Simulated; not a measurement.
Consider BeTe in the zinc blende structure (space group F-43m, No. 216; a = 5.604 Å). Axes: x, y, z lie along the cube axes.

All numbers come from Kohn–Sham DFT with the PBEsol functional, run with PAW and 420 eV plane waves, no spin-orbit coupling.

Perturbation: an isotropic linear strain of +2.50 %, atoms relaxed at fixed cell.

Problem. Predict the stress tensor and what it implies for the stiffness.

Solution. Stress of the strained cell less that of the base (GPa, compression positive):
```
  -3.86    0.00    0.00
   0.00   -3.86    0.00
   0.00    0.00   -3.86
```

Then B = −ΔP/(ΔV/V₀) with ΔV/V₀ = 0.0769 gives secant stiffness values (nonlinear terms included at this strain): B ≈ 50 GPa.

As a check, the harmonic strain energy −½ V₀ Δσ:ε is 20 meV/atom; the computed energy rise is 22 meV/atom.

No phonon test of stability was made.
